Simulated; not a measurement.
Start from Y in the hcp (Mg type) structure (space group P6_3/mmc, No. 194; a = 3.6523 Å, c = 5.7029 Å; relaxed with 0.1 eV smearing). Axes: x lies along a and z along c of the hexagonal cell.

(Cell as relaxed with PBE.)

Levels (PAW): PBE (420 eV, spin-orbit coupling left out); PBEsol (420 eV, no spin-orbit coupling).

Each level relaxes its own structure.

```csv
base,PBE,PBEsol
volume per atom,32.94 Å³,31.38 Å³
lattice parameter a,365.2 pm,359.4 pm
band gap,zero,zero
```

Modification: the symmetric strain tensor [-0.0090 -0.0002 0.0217; -0.0002 -0.0077 -0.0104; 0.0217 -0.0104 0.0048]; the atoms relax in the strained cell.

```csv
quantity,PBE,PBEsol
shortest interatomic distance,347.3 pm,341.7 pm
energy relative to the base (free energy F),+7.0 meV/atom,+6.8 meV/atom
"pressure (mean of the normal stresses, compression positive)",0.5 GPa,0.5 GPa
```

PBE's shortest interatomic distance lies 5.6 pm above PBEsol's (1.6 %); the two agree on the pressure. Neither level is exact; PBEsol is the comparison here, not a measurement.

No phonon test of stability was made. The final runs are not spin-polarised.
